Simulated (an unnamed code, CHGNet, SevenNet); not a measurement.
## Formation enthalpy of CaC2 (I4/mmm, No. 139, 3 atoms in the cell; start mp-2482) at several levels of theory

No measured value is used here.

| level (code) | value (eV/atom) |
|---|---|
| CHGNet 0.3.0 | -0.010 |
| CHGNet-r²SCAN | -0.143 |
| SevenNet-l3i5 | 0.015 |
| LDA (unnamed code) | 0.080 |
| PBE (unnamed code) | 0.013 |
| PBEsol (unnamed code) | 0.075 |

CHGNet 0.3.0, CHGNet-r²SCAN, SevenNet-l3i5, LDA, PBE, PBEsol: the relaxation could not lower the start's symmetry, so the cell can be a saddle point above a distorted one. Each level is taken at its own relaxed cell. The unnamed code's density-functional and Hartree–Fock values are scalar-relativistic unless marked +SOC, with PAW data made under PBE.

Machine-learned potentials (CHGNet 0.3.0, CHGNet-r²SCAN, SevenNet-l3i5) are trained on DFT data: a solid inside that data is no test of them.

A start named mp-… is a Materials Project structure, which need not be a measured phase.

The unnamed code is a quantum-chemistry and plane-wave program.
